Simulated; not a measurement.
The starting structures come from a database of crystals and need not be the phases stable at ambient conditions.

By PBEsol, the system below comes out a metal.

Crystal: FeGe (P6/mmm, not sure to be the ambient phase, 6 atoms a cell, 14.8 Å³ an atom, -10 GPa at this level); planes in its conventional cell. The ferromagnetic order is imposed.

Level of theory: PBEsol (plane waves, PAW).

G/A = (e²/h) × open channels of both spins per area, as a mean over 0.1 eV about the Fermi level, without spin-orbit coupling, for the cells as given.

| plane | area (Å²) | G/A (10¹⁵ S/m²) |
|---|---|---|
| (100) | 20.6 | 0.51 |
| (001) | 21.6 | [?] |

### Question
Some entries are withheld; supply them.

### Answer

- (001), G/A (10¹⁵ S/m²): 0.96
